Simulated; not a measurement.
**A computed series for Gd: response to strain**

Consider Gd in the hcp (Mg type) structure (space group P6_3/mmc, No. 194; a = 3.6554 Å, c = 5.8485 Å; ferromagnetic; relaxed with 0.1 eV smearing). Axes: x lies along a and z along c of the hexagonal cell.

Strains are applied to the cell and any free atomic positions relax; under stress the whole cell relaxes.

Calculations: PBE, PAW, 420 eV (without spin-orbit coupling).

Notes on the quantities. energy relative to the base: free energy F; pressure: mean of the normal stresses, compression positive.

```csv
change,energy relative to the base,pressure,shortest interatomic distance,space group,largest site moment
base,0 meV/atom,0.0 GPa,3.606 Å,P6_3/mmc (No. 194),7.32 μB
isotropic strain +0.34 %,+0.3 meV/atom,-0.3 GPa,3.619 Å,P6_3/mmc (No. 194),7.33 μB
uniaxial strain ε_xx = −4.58 %,+15 meV/atom,1.6 GPa,3.488 Å,Cmcm (No. 63),7.29 μB
uniaxial strain ε_xx = +0.91 %,+0.5 meV/atom,-0.3 GPa,3.611 Å,Cmcm (No. 63),7.32 μB
uniaxial strain ε_zz = +3.15 %,+6.7 meV/atom,-0.9 GPa,3.655 Å,P6_3/mmc (No. 194),7.34 μB
tensor shear ε_yz = +2.39 %,+5.1 meV/atom,0.0 GPa,3.529 Å,C2/m (No. 12),7.30 μB
"uniaxial stress, 0.5 GPa tension along x",+0.5 meV/atom,–,3.606 Å,Cmcm (No. 63),7.32 μB
```

The magnetic state is the one reached from the starting moments; the real material's order can differ, and small cells can't hold many antiferromagnetic ones. The state of the 4f shell was not checked for lower solutions. Beyond what the load breaks, stability against distortions was not tested.
